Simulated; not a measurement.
The starting structures come from a database of crystals and need not be the phases stable at ambient conditions.

 Where the default PAW files enter, the runs use the earlier of the program's two default sets.

Consider the following.

```yaml
crystal:
  lattice:
    - [3.38795, 0.00000, 0.00000]
    - [0.00000, 6.58922, 0.00000]
    - [0.00000, 0.00000, 5.63274]
  atoms:
    - { symbol: Zr, position: [0.75000, 0.89158, 0.75154] }
    - { symbol: Zr, position: [0.25000, 0.10842, 0.24846] }
    - { symbol: Zr, position: [0.25000, 0.39158, 0.74846] }
    - { symbol: Zr, position: [0.75000, 0.60842, 0.25154] }
    - { symbol: O, position: [0.25000, 0.65924, 0.97802] }
    - { symbol: O, position: [0.75000, 0.34076, 0.02198] }
    - { symbol: O, position: [0.75000, 0.15924, 0.52198] }
    - { symbol: O, position: [0.25000, 0.84076, 0.47802] }
    - { symbol: O, position: [0.25000, 0.07650, 0.86074] }
    - { symbol: O, position: [0.75000, 0.92350, 0.13926] }
    - { symbol: O, position: [0.75000, 0.57650, 0.63926] }
    - { symbol: O, position: [0.25000, 0.42350, 0.36074] }
```

Space group of this cell: Pnma. The cell is taken as given; by r2SCAN its mean pressure is -9.1 GPa.

Calculation: r2SCAN (plane waves, PAW).

The current runs along the normal of the first two printed vectors; no spin-orbit coupling. Scaled by the factor s: the length along the current (ions clamped). Meshes 10×6×6 and 10×6 across the current in all rows.

| s | mean pressure (GPa) | slowest mid-gap decay constant κ (1/Å) |
|---|---|---|
| 0.97 | -1.0 | 0.435 |
| 1.00 | -9.1 | 0.451 |
| 1.03 | -15.6 | ? |

### Question
Take the slope of the slowest mid-gap decay constant κ against ln s from the two given rows, extrapolate to s = 1.03, and say what the run there gives.

### Answer
Slope = (0.435 − 0.451) / ln 0.97 = 0.525 1/Å. The line gives 0.451 + (0.525) × ln 1.03 = 0.467 1/Å. The run gives 0.463 1/Å, 0.004 1/Å under the line, 23 % of the predicted step.
